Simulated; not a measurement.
Phonon-limited resistivity of LuCd (Pm-3m) against temperature in μΩ·cm, PBEsol, DFPT electron-phonon coupling, linearised Boltzmann equation, harmonic crystal at a fixed cell.

```csv
T,ρ
50 K,1.94
77 K,4.1
100 K,6.0
150 K,9.7
200 K,___
250 K,___
273 K,18.5
300 K,___
350 K,24
400 K,27
```

**Question.** What belongs in the gaps?

**Answer.** 
- 200 K, ρ: 13.4
- 250 K, ρ: 16.9
- 300 K, ρ: 20

A metal at this level (no band gap). Only scattering by harmonic phonons is included (no impurities, grain boundaries, electron-electron scattering or thermal expansion). Spin-orbit coupling is left out, which matters with elements this heavy. Halving the electron mesh (24x24x24) moves the resistivity by up to 15 %. Smearing 0.20 eV; phonons on a 4x4x4 q mesh, which this run doesn't test and which matters most at low temperature.

Computed structure, not matched to a measured one here, so possibly hypothetical: LuCd (Pm-3m).
